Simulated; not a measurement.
Structures of equal composition on the (111) surface of fcc Pt: a pseudomorphic layer of Re in the host's stacking; a pseudomorphic layer of Re in the other hollow. The slabs share one bottom face, and each structure is named by its start. These are constructed structures in small cells; real faces may alloy, dewet or reconstruct in larger ones, and not all known structures of the face are among them. Slabs of six Pt planes (about 11 Å) under the Re layer, Fermi-Dirac smearing of 0.1 eV. Bottom of the slabs: a bare face, its two planes held. Relaxed from the named starts with such symmetry as they have, on meshes of like density; energies extrapolated to zero smearing; no spin-orbit coupling, no U. Spin-polarised runs, if any, are marked in brackets, and their order is one that fits the cell; the others ran without spin.

The numbers are results of PBE (plane waves to 420 eV, PAW), not measurements.

### Question
Order them by energy per 1x1 cell (lowest first) at the level PBE.

### Answer
a pseudomorphic layer of Re in the host's stacking (0.000 eV), a pseudomorphic layer of Re in the other hollow (0.092 eV)
